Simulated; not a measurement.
Input and output of a zone-centre phonon calculation for Ca3BiN (Pm-3m, 5 atoms in the cell).

Level of theory: LDA (PW92), default PAW files made with PBE (plane waves).

```xyz
5
Lattice="4.9151 0.0000 0.0000 0.0000 4.9151 0.0000 0.0000 0.0000 4.9151" Properties=species:S:1:pos:R:3 pbc="T T T"
Ca     2.4575     0.0000     2.4575
Ca     0.0000     2.4575     2.4575
Ca     2.4575     2.4575     0.0000
Bi     0.0000     0.0000     0.0000
N      2.4575     2.4575     2.4575
```

Reference input (self-consistent single point, DFT, LDA (PW92), plane waves, default PAW files made with PBE): basis.ecutwfc = 420 eV; kpoints.mp_grid.grid = 5 5 5; hamiltonian.xc = lda; hamiltonian.pseudopotentials = {kind: paw} (the program's default PAW files); scf.occupations.method = fermi_dirac; scf.occupations.width = 0.02 eV. This run's input differs from it in these lines:

Input:
```diff
@@ -13,3 +13,3 @@
 basis:
-  ecutwfc: 420.0
+  ecutwfc: 630.0
 kpoints:
@@ -20,7 +20,7 @@
 scf:
-  occupations: { method: fermi_dirac, width: 0.02 }
-output:
-  forces: true
-  eigenvalues: true
-  stress: true
+  occupations: { method: fixed }
+phonons:
+  method: dfpt
+  dielectric: true
+  rigid_motions: translations
```

Output, abridged:

```
SCF iter   1: F=—  HF=-17783.385857 eV  |F-HF|=—  |Δ(HF+E_count)|=         —  Δρ=6.98e-3  dr2=6.28e-2  ethr=1.77e-3  ⟨swp⟩=4.8  Hψ=4338  notcnv=0  defer=90
all-band conjugate gradients solve this SCF's bands
preconditioner: auto → Resta (q_TF=auto, 2.362 Å⁻¹)
SCF iter   2: F=—  HF=-17783.378255 eV  |F-HF|=—  |Δ(HF+E_count)|=   7.60e-3  Δρ=4.32e-3  dr2=1.94e-2  ethr=1.26e-4  ⟨swp⟩=2.2  Hψ=1888  notcnv=0  defer=111
   [... lines left out ...]
SCF iter   6: F=—  HF=-17783.374426 eV  |F-HF|=—  |Δ(HF+E_count)|=   5.86e-5  Δρ=1.08e-5  dr2=1.03e-7  ethr=5.17e-9  ⟨swp⟩=2.0  Hψ=1408  notcnv=0  defer=59
SCF iter   7: F=—  HF=-17783.374426 eV  |F-HF|=—  |Δ(HF+E_count)|=   2.86e-8  Δρ=1.74e-6  dr2=2.41e-9  ethr=2.05e-10  ⟨swp⟩=2.0  Hψ=1807  notcnv=0  defer=59
SCF iter   8: F=—  HF=-17783.374426 eV  |F-HF|=—  |Δ(HF+E_count)|=  9.79e-10  Δρ=3.14e-7  dr2=1.03e-10  ethr=4.83e-12  ⟨swp⟩=2.9  Hψ=1860  notcnv=0  defer=59
SCF iter   9: F=-17783.374426 eV  HF=-17783.374426 eV  |F-HF|=7.28e-12  |Δ(HF+E_count)|=  5.09e-11  Δρ=8.28e-8  dr2=8.91e-12  ethr=1.00e-12  ⟨swp⟩=15.3  Hψ=8210  notcnv=0
SCF 1 converged in 9 iterations: F = -17783.374426 eV  dr2 = 8.91e-12
DFPT response loops at Γ: preconditioner auto → Resta (q_TF=auto, 2.362 Å⁻¹)  ε∞=12.9 (no band partly filled) …
── the response to a field inside a basis, on 8×8×8 k-points: an SCF that follows is theirs, and a resumed run solves both again ──
Crystal: 5 atoms, lattice volume = 118.736 Å³
Bands: 26, of which v1, the nominal top of the filled ones, is band 25 counted from 1 (24 counted from 0)
k-points: 20
Initial density: handed on by an earlier stage of this run
Initial wavefunctions: pseudopotential atomic-orbital guess (no wavefunctions were taken with the density)
Eigensolver: Dense (20 Hₖ)
   [... lines left out ...]
WARN: field response: ε∞ stands inside a basis, on 8×8×8 points …
Free energy (F): -17783.374426 eV
Fermi energy:    8.657604 eV
   [... lines left out ...]
        357.09      1            41.0102
  optical modes at Γ + LO–TO along q̂ = [0.0000, 0.0000, 1.0000]:
      ω (cm⁻¹)  modes    IR ((D/Å)²/amu)
         83.16      2            11.3063
        105.03      1             1.5411
        141.99      3             0.0000
        211.68      2             7.7993
        216.73      1             0.6040
        273.19      2            67.2050
        357.09      1            41.0102
```

The run converged in 14 iterations. 

Summary of the result:
| Property | Value |
|---|---|
| Free energy E − TS (on the zero of these files) | -17783.3744 eV |
| Top of the valence band (on the code's own zero) | 8.66 eV |
| Gap on the k-point mesh | 0.36 eV |
| Zone-centre frequencies (cm⁻¹; negative means imaginary) | 0, 0, 0, 83, 83, 83, 142, 142, 142, 212, 212, 212, 273, 273, 273 |
| ε∞ at this k-point mesh, which may be far from converged in small-gap cells (xx, yy, zz) | 13.1, 13.1, 13.1 |
| Born charges at this mesh (mean of the diagonal, e) | Ca 2.54, Ca 2.54, Ca 2.54, Bi -3.28, N -4.33 |

The starting cell comes from a database of computed structures (which also holds hypothetical and non-ambient phases and stackings), without a prior relaxation at this level. Its lattice was rescaled by up to half a per cent. Spin-orbit coupling is off. The frequencies listed for the zone centre hold no LO-TO term.

Cost on one core of a shared machine: roughly 4 min.
